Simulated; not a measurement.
Start of a relaxation of cubic KTaO3 (1 1 0) on zinc-blende GaP (1 1 0) (film strained to the substrate, started from cuts of the bulks and a machine-learned relaxation; slabs Ga8P8 and K4Ta4O10, which can lie off the formulas), prepared with a machine-learned potential:

```yaml
crystal:
  lattice:
    - [3.89423, 0.00000, -0.04259]
    - [3.89423, 5.50727, -0.13534]
    - [-1.27181, 0.91711, 27.39976]
  atoms:
    - { symbol: Ga, position: [0.68692, 0.93361, 0.11846] }
    - { symbol: Ga, position: [0.65719, 0.37884, 0.06538] }
    - { symbol: Ga, position: [0.82759, 0.93414, 0.25938] }
    - { symbol: Ga, position: [0.77535, 0.43394, 0.19130] }
    - { symbol: Ga, position: [0.86880, 0.92070, 0.39973] }
    - { symbol: Ga, position: [0.85724, 0.43002, 0.33172] }
    - { symbol: Ga, position: [0.92214, 0.87271, 0.52956] }
    - { symbol: Ga, position: [0.87744, 0.41913, 0.47388] }
    - { symbol: P, position: [0.35486, 0.16402, 0.04105] }
    - { symbol: P, position: [0.43609, 0.68810, 0.11993] }
    - { symbol: P, position: [0.52225, 0.18457, 0.18735] }
    - { symbol: P, position: [0.57573, 0.68480, 0.26040] }
    - { symbol: P, position: [0.60475, 0.18090, 0.33013] }
    - { symbol: P, position: [0.61809, 0.67290, 0.40312] }
    - { symbol: P, position: [0.62314, 0.17251, 0.47059] }
    - { symbol: P, position: [0.65275, 0.64707, 0.55088] }
    - { symbol: K, position: [0.50896, 0.29116, 0.62180] }
    - { symbol: Ta, position: [0.52079, 0.78421, 0.63711] }
    - { symbol: O, position: [0.00536, 0.80655, 0.63790] }
    - { symbol: K, position: [0.07049, 0.77842, 0.74354] }
    - { symbol: Ta, position: [0.07408, 0.27469, 0.74071] }
    - { symbol: O, position: [0.29328, 0.03767, 0.68735] }
    - { symbol: O, position: [0.79940, 0.53003, 0.68575] }
    - { symbol: O, position: [0.56357, 0.28623, 0.74071] }
    - { symbol: K, position: [0.61971, 0.26991, 0.84576] }
    - { symbol: Ta, position: [0.62389, 0.76705, 0.84820] }
    - { symbol: O, position: [0.84461, 0.52589, 0.79499] }
    - { symbol: O, position: [0.34425, 0.02605, 0.79470] }
    - { symbol: O, position: [0.11737, 0.77511, 0.84903] }
    - { symbol: K, position: [0.17208, 0.76558, 0.97003] }
    - { symbol: Ta, position: [0.17246, 0.26116, 0.95174] }
    - { symbol: O, position: [0.40500, 0.01149, 0.90368] }
    - { symbol: O, position: [0.89575, 0.52051, 0.90255] }
    - { symbol: O, position: [0.66624, 0.27291, 0.95244] }
```

All values below come from PBE (plane waves to 420 eV, PAW). No spin–orbit coupling; the runs are not spin-polarised. Its k-point mesh 7×4×1, Fermi–Dirac width 0.05 eV.

Held fixed: cell quantities a, b, gamma; free forces relaxed under 0.04 eV/Å.

Task: What does it relax into, and how much energy is released?

Result: The energy falls by 1.036 eV, and the end has space group P1.

```yaml
crystal:
  lattice:
    - [3.89387, -0.00053, -0.06783]
    - [3.89322, 5.50578, -0.20628]
    - [-1.44982, 0.68907, 27.36172]
  atoms:
    - { symbol: Ga, position: [0.76737, 0.90766, 0.11637] }
    - { symbol: Ga, position: [0.75462, 0.40620, 0.04840] }
    - { symbol: Ga, position: [0.83914, 0.91061, 0.25907] }
    - { symbol: Ga, position: [0.80577, 0.40947, 0.18925] }
    - { symbol: Ga, position: [0.91111, 0.90988, 0.40138] }
    - { symbol: Ga, position: [0.87511, 0.41074, 0.33156] }
    - { symbol: Ga, position: [0.00101, 0.90701, 0.54224] }
    - { symbol: Ga, position: [0.94482, 0.40830, 0.47428] }
    - { symbol: P, position: [0.49159, 0.14806, 0.04287] }
    - { symbol: P, position: [0.51815, 0.65983, 0.11810] }
    - { symbol: P, position: [0.55444, 0.16005, 0.18755] }
    - { symbol: P, position: [0.58952, 0.66079, 0.26027] }
    - { symbol: P, position: [0.62430, 0.16091, 0.33036] }
    - { symbol: P, position: [0.66147, 0.66045, 0.40309] }
    - { symbol: P, position: [0.69402, 0.16042, 0.47252] }
    - { symbol: P, position: [0.74403, 0.64838, 0.54783] }
    - { symbol: K, position: [0.45644, 0.29109, 0.63013] }
    - { symbol: Ta, position: [0.47328, 0.78719, 0.63984] }
    - { symbol: O, position: [0.96909, 0.78672, 0.64070] }
    - { symbol: K, position: [0.01833, 0.78732, 0.74301] }
    - { symbol: Ta, position: [0.01716, 0.28770, 0.74284] }
    - { symbol: O, position: [0.23810, 0.04633, 0.68593] }
    - { symbol: O, position: [0.73599, 0.52790, 0.68611] }
    - { symbol: O, position: [0.51631, 0.28647, 0.74143] }
    - { symbol: K, position: [0.57021, 0.28734, 0.84763] }
    - { symbol: Ta, position: [0.56912, 0.78775, 0.84778] }
    - { symbol: O, position: [0.79254, 0.53672, 0.79535] }
    - { symbol: O, position: [0.29241, 0.03677, 0.79529] }
    - { symbol: O, position: [0.06966, 0.78655, 0.84918] }
    - { symbol: K, position: [0.12052, 0.79086, 0.96061] }
    - { symbol: Ta, position: [0.12752, 0.28719, 0.95075] }
    - { symbol: O, position: [0.34512, 0.02719, 0.90462] }
    - { symbol: O, position: [0.84697, 0.54592, 0.90463] }
    - { symbol: O, position: [0.62238, 0.28680, 0.94988] }
```
